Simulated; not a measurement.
Thermal properties of Ta in the bcc (W type) structure at 300 K from quasi-harmonic lattice dynamics (plane waves, PAW), for several functionals and conditions. The first row is the reference, at zero pressure. The run noted for some of its cells that some bands missed the eigensolver's tolerance. Spin-orbit coupling is not included. α_L and γ are not converged with the meshes: between the two PBEsol rows at zero pressure they shift about as much as between functionals, so their small differences between functionals or pressures should not be read as physical trends.

```
run                                   q mesh / k mesh  V (Å³/atom)  α_L (10⁻⁶/K)  bulk modulus B_T (GPa)     γ  C_P (J/mol/K)
-----------------------------------  ----------------  -----------  ------------  ----------------------  ----  -------------
PBEsol                               4×4×4 / 16×16×16        17.80           7.7                     200  1.96           25.6
PBEsol, coarser phonon mesh (3×3×3)  3×3×3 / 15×15×15        17.78           8.9                     198  2.24           25.7
LDA                                  4×4×4 / 16×16×16        17.35             …                       …  2.26           25.7
PBE                                  4×4×4 / 16×16×16        18.43           7.3                     189  1.81           25.6
PBEsol, pressure 15 GPa              4×4×4 / 16×16×16        16.66           6.7                     252  2.04           25.3
PBEsol, pressure 30 GPa              4×4×4 / 16×16×16        15.78           5.7                     302  2.00           25.0
```

### Question
Fill in the missing entries.

### Answer

- LDA, α_L (10⁻⁶/K): 8.7
- LDA, bulk modulus B_T (GPa): 209

Whether this phase is the stable one at each condition was not tested. The runs of Ta (LDA), Ta (PBE), Ta (PBEsol) noted for some cells that some bands missed the eigensolver's tolerance; how far this moves their values was not measured.

The PAW data sets were generated under PBE and serve the other functionals too.

The program is a code for electronic structure.
